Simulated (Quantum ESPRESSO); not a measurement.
**Worked example: self-consistent single point of a (110) slab of SiS2 (cut from a parent of space group no. 72; 6 atoms in the cell) in Quantum ESPRESSO**

Method: PBE, GBRV 1.5 ultrasoft (PBE) pseudopotentials (plane waves; Quantum ESPRESSO).

This input was run:

```fortran
&CONTROL
    calculation = 'scf',
    outdir = './out',
    pseudo_dir = './',
    tprnfor = .true.,
    tstress = .true.,
/
&SYSTEM
    ibrav = 0,
    nat = 6,
    ntyp = 2,
    ecutwfc = 40,
    ecutrho = 200,
    occupations = 'smearing',
    smearing = 'fd',
    degauss = 0.000734986,
/
&ELECTRONS
    conv_thr = 1.0e-11,
    mixing_beta = 0.3,
    mixing_mode = 'local-TF',
/
ATOMIC_SPECIES
S     32.0600  s_pbe_v1.4.uspp.F.UPF
Si    28.0850  si_pbe_v1.uspp.F.UPF
ATOMIC_POSITIONS {crystal}
S     0.0000000000    0.3963090000    0.5912860000
S     0.0000000000    0.3274750000    0.4087140000
S     0.0000000000    0.7246430000    0.5248470000
S     0.0000000000    0.9991420000    0.4751590000
Si    0.5000000000    0.6118920000    0.5000030000
Si    0.5000000000    0.1118920000    0.5000030000
K_POINTS {automatic}
4 4 1  0 0 0
CELL_PARAMETERS {angstrom}
   6.2987044561     0.0000000322     0.0000000000
 -10.1777788164     4.9625053765     0.0000000000
   0.0000000000     0.0000000000    17.1269060000
```

Output, abridged:

```
     G-vector sticks info
     --------------------
     sticks:   dense  smooth     PW     G-vecs:    dense   smooth      PW
     Sum        1779    1411    461               172715   123373   23167

     bravais-lattice index     =            0
     lattice parameter (alat)  =      11.9028  a.u.
     unit-cell volume          =    3612.6654 (a.u.)^3
     number of atoms/cell      =            6
     number of atomic types    =            2
     number of electrons       =        32.00
     number of Kohn-Sham states=           20
     kinetic-energy cutoff     =      40.0000  Ry
     charge density cutoff     =     200.0000  Ry
     scf convergence threshold =      1.0E-11
     mixing beta               =       0.3000
     number of iterations used =            8  local-TF  mixing
     Exchange-correlation= SLA  PW   PBE  PBE
                           (   1   4   3   4   0   0   0)

     crystal axes: (cart. coord. in units of alat)
               a(1) = (   1.000000   0.000000   0.000000 )
               a(2) = (  -1.615853   0.787861   0.000000 )
               a(3) = (   0.000000   0.000000   2.719116 )

     reciprocal axes: (cart. coord. in units 2 pi/alat)
               b(1) = (  1.000000  2.050936 -0.000000 )
               b(2) = ( -0.000000  1.269259  0.000000 )
               b(3) = (  0.000000 -0.000000  0.367767 )

     ./s_pbe_v1.4.uspp.F.UPF
     Pseudo is Ultrasoft + core correction, Zval =  6.0
     Using radial grid of  907 points,  6 beta functions with:
     Q(r) pseudized with  8 coefficients,  rinner =    1.300   1.300   1.300
                                                       1.300   1.300

     ./si_pbe_v1.uspp.F.UPF
     Pseudo is Ultrasoft + core correction, Zval =  4.0
     Using radial grid of  899 points,  6 beta functions with:
     Q(r) pseudized with  8 coefficients,  rinner =    0.900   0.900   0.900
                                                       0.900   0.900

     atomic species   valence    mass     pseudopotential
     S                 6.00    32.06000     S ( 1.00)
     Si                4.00    28.08500     Si( 1.00)

     No symmetry found

   Cartesian axes

     site n.     atom                  positions (alat units)
         1        S      tau(   1) = (  -0.6403770   0.3122365   1.6077750  )
         2        S      tau(   2) = (  -0.5291514   0.2580049   1.1113406  )
         3        S      tau(   3) = (  -1.1709164   0.5709182   1.4271197  )
         4        S      tau(   4) = (  -1.6144663   0.7871853   1.2920123  )
         5        Si     tau(   5) = (  -0.4887274   0.4820860   1.3595660  )
         6        Si     tau(   6) = (   0.3191990   0.0881554   1.3595660  )

     number of k points=    10  Fermi-Dirac smearing, width (Ry)=  0.0007
                       cart. coord. in units 2pi/alat
        k(    1) = (   0.0000000   0.0000000   0.0000000), wk =   0.1250000
        k(    2) = (  -0.0000000   0.3173147   0.0000000), wk =   0.2500000
        k(    3) = (   0.0000000  -0.6346295   0.0000000), wk =   0.1250000
   [... 7 lines left out ...]

     Dense  grid:   172715 G-vectors     FFT dimensions: (  54, 100, 150)

     Smooth grid:   123373 G-vectors     FFT dimensions: (  48,  90, 135)

     Initial potential from superposition of free atoms

     starting charge      31.9985, renormalised to      32.0000

     negative rho (up, down):  8.391E-04 0.000E+00

     Self-consistent Calculation

     iteration #  1     ecut=    40.00 Ry     beta= 0.30
     Davidson diagonalization with overlap
     ethr =  1.00E-02,  avg # of iterations =  3.0

     Threshold (ethr) on eigenvalues was too large:
     Diagonalizing with lowered threshold

     Davidson diagonalization with overlap
     ethr =  6.78E-04,  avg # of iterations =  1.8

     negative rho (up, down):  1.325E-04 0.000E+00

     total energy              =    -115.91656651 Ry
     estimated scf accuracy    <       0.22968366 Ry

     iteration #  2     ecut=    40.00 Ry     beta= 0.30
     Davidson diagonalization with overlap
     ethr =  7.18E-04,  avg # of iterations =  1.0

     negative rho (up, down):  1.258E-07 0.000E+00

     total energy              =    -115.85634126 Ry
     estimated scf accuracy    <       0.14788779 Ry

     iteration #  3     ecut=    40.00 Ry     beta= 0.30
     Davidson diagonalization with overlap
     ethr =  4.62E-04,  avg # of iterations =  2.5

     total energy              =    -115.87991105 Ry
     estimated scf accuracy    <       0.01073564 Ry

   [... 18 blocks of this kind left out ...]

     iteration # 22     ecut=    40.00 Ry     beta= 0.30
     Davidson diagonalization with overlap
     ethr =  1.00E-13,  avg # of iterations =  3.0

     negative rho (up, down):  1.002E-03 0.000E+00

     total energy              =    -115.87874127 Ry
     estimated scf accuracy    <          2.4E-11 Ry

     iteration # 23     ecut=    40.00 Ry     beta= 0.30
     Davidson diagonalization with overlap
     ethr =  1.00E-13,  avg # of iterations =  2.0

     negative rho (up, down):  1.002E-03 0.000E+00

     End of self-consistent calculation

          k = 0.0000 0.0000 0.0000 ( 15403 PWs)   bands (ev):

   -18.3170 -16.2504 -15.7144 -15.6038 -11.3066  -9.3392  -8.4172  -7.5793
    -7.4103  -6.5061  -6.2279  -5.4465  -5.3126  -5.2142  -4.6154  -3.8689
     0.5759   0.5839   0.6009   1.3591

          k =-0.0000 0.3173 0.0000 ( 15416 PWs)   bands (ev):

   -18.0949 -16.6831 -15.7018 -15.6320 -10.7404  -9.3556  -8.2108  -7.9566
    -7.9177  -6.1942  -5.8412  -5.6955  -5.1506  -4.9429  -4.6812  -4.1381
    -0.0214   0.6907   0.8562   1.2409

   [... 8 blocks of this kind left out ...]

     the Fermi energy is    -3.5100 ev

!    total energy              =    -115.87874127 Ry
     estimated scf accuracy    <          2.3E-12 Ry
     smearing contrib. (-TS)   =      -0.00000000 Ry
     internal energy E=F+TS    =    -115.87874127 Ry

     The total energy is F=E-TS. E is the sum of the following terms:
     one-electron contribution =    -392.84239615 Ry
     hartree contribution      =     201.37904406 Ry
     xc contribution           =     -42.57300907 Ry
     ewald contribution        =     118.15761988 Ry

     convergence has been achieved in  23 iterations

     negative rho (up, down):  1.002E-03 0.000E+00

     Forces acting on atoms (cartesian axes, Ry/au):

     atom    1 type  1   force =    -0.00453402    0.00221318    0.02362092
     atom    2 type  1   force =     0.00455222   -0.00221550   -0.02355127
     atom    3 type  1   force =     0.02045365   -0.00997467    0.00580578
     atom    4 type  1   force =    -0.02045180    0.00997184   -0.00579329
     atom    5 type  2   force =    -0.00097280   -0.00196767   -0.00004077
     atom    6 type  2   force =     0.00095274    0.00197282   -0.00004138

     Total force =     0.047709     Total SCF correction =     0.000004

     negative rho (up, down):  1.002E-03 0.000E+00
          total   stress  (Ry/bohr**3)                   (kbar)     P=        7.79
   0.00005464   0.00000538   0.00000168            8.04        0.79        0.25
   0.00000538   0.00006304  -0.00000082            0.79        9.27       -0.12
   0.00000168  -0.00000082   0.00004128            0.25       -0.12        6.07

   JOB DONE.
```

The run converged in 23 iterations.

The starting cell comes from a database of computed structures (which also holds hypothetical and non-ambient phases and stackings), without a prior relaxation at this level. The slab is cut from that crystal, and its faces are unrelaxed. Its lattice was rescaled by up to half a per cent. Spin polarisation is off, though cut faces can carry moments; a gap of a slab can lie between surface states.

Cost on one core of a shared machine: roughly 7 min.
